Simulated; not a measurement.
Consider FeGe (space group P2_13, No. 198; a = 4.597 Å; ferromagnetic). Axes: x, y, z lie along the cube axes.

All numbers come from an electronic-structure code, PBEsol, PAW, cutoff 420 eV, without spin-orbit coupling.

For the base:

- Shortest interatomic distance: 2.342 Å
- Magnetic state: ferromagnetic
- Pressure: 0.0 GPa
- Largest site moment: 1.09 μB

Now apply this change: tensor shear ε_yz = +0.75 % (engineering shear γ = 0.0150); the atoms relax in the strained cell.

How does this affect the energy relative to the base, shortest interatomic distance, magnetic state, pressure and largest site moment?

The energy grows by 0.9 meV/atom; the shortest interatomic distance decreases by 0.008 Å, from 2.342 Å to 2.334 Å; the magnetic state stays ferromagnetic; the pressure (mean of the normal stresses, compression positive) remains 0.0 GPa; the largest site moment stays essentially unchanged (1.09 μB against 1.11 μB).

The magnetic state is the one reached from the starting moments; the real material's order can differ, and small cells can't hold many antiferromagnetic ones. Without a gap, meshes like the base's 10×10×10 leave anisotropic stresses uncertain by several tenths of a GPa, and small strain energies with them. Whether these cells are dynamically stable was not tested.
